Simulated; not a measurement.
# KBr, response to strain

Take KBr in the rock salt structure (space group Fm-3m, No. 225; a = 6.7055 Å) as the base. Axes: x, y, z lie along the cube axes.

Strains are applied to the cell and any free atomic positions relax; under biaxial strain the out-of-plane vector relaxes too.

All numbers come from DFT with PBE, PAW potentials and a 420 eV plane-wave cutoff, no spin-orbit coupling.

Notes on the quantities. energy relative to the base: free energy F.

| biaxial strain, plane normal [001], relaxed out of plane (%) | energy relative to the base (meV/atom) |
|---|---|
| 0 | 0.0 |
| 0.5 | ? |
| 1 | 0.8 |
| 1.5 | 1.7 |
| 2 | 2.9 |
| 2.5 | 4.4 |
| 3 | 6.2 |

Problem. Fit ΔE = Aε² + Bε³ (ε in %) to the rows shown and predict the withheld row.

Solution. Least squares on the printed values gives A = 0.809 and B = -0.041 meV/atom (largest residual 0.0 meV/atom); this predicts 0.2 meV/atom, and the run gives 0.2 meV/atom, in agreement.

No phonon test of stability was made.
